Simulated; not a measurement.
# CsSnI3, response to strain

The reference is CsSnI3 in the cubic perovskite structure (space group Pm-3m, No. 221; a = 6.1305 Å).

Strains are applied to the cell and any free atomic positions relax.

Computed with an electronic-structure code, PBEsol, PAW, cutoff 420 eV, no SOC.

Notes on the quantities. energy relative to the base: free energy F.

| case | pressure | energy relative to the base | band gap | width of the top valence band | shortest interatomic distance |
|---|---|---|---|---|---|
| base | 0.00 GPa | 0 meV/atom | 0.10 eV | 2.44 eV | 3.065 Å |
| isotropic strain +0.60 % | -0.31 GPa | +0.8 meV/atom | 0.18 eV | 2.32 eV | 3.084 Å |
| isotropic strain +1.20 % | -0.59 GPa | +3.2 meV/atom | 0.26 eV | 2.21 eV | 3.102 Å |
| isotropic strain +1.80 % | -0.85 GPa | +7.1 meV/atom | 0.34 eV | 2.10 eV | 3.120 Å |
| isotropic strain +2.40 % | [?] | [?] | [?] | [?] | 3.139 Å |
| isotropic strain +3.00 % | -1.30 GPa | +19 meV/atom | 0.49 eV | 1.89 eV | 3.157 Å |

**Question.** What belongs in the blanks?

**Answer.** 
- isotropic strain +2.40 %, pressure: -1.09 GPa
- isotropic strain +2.40 %, energy relative to the base: +12 meV/atom
- isotropic strain +2.40 %, band gap: 0.42 eV
- isotropic strain +2.40 %, width of the top valence band: 1.99 eV

Spin-orbit coupling, missing from the scalar runs, can matter with I. No phonon test of stability was made. Many cubic perovskites are stable only at high temperature; tilts and polar distortions were not tested. A zero or small gap of CsSnI3 can be the functional's error rather than a property of the material.
